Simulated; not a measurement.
Consider a (001) superlattice of 2 double layers of AlAs and 12 of GaAs (both in the zinc blende type), in-plane lattice that of AlAs; the cell holds Al2As14Ga12.

Computed with PBE (plane waves to 420 eV, PAW). No spin–orbit coupling; PBE gaps are too small against experiment. Its k-point mesh 8×8×1, Fermi–Dirac width 0.01 eV.

Predict its period and gap.


- period = 40.26 Å
- in-plane lattice vector = 4.051 Å
- PBE gap of the superlattice over the mesh and listed points off it = 0.36 eV
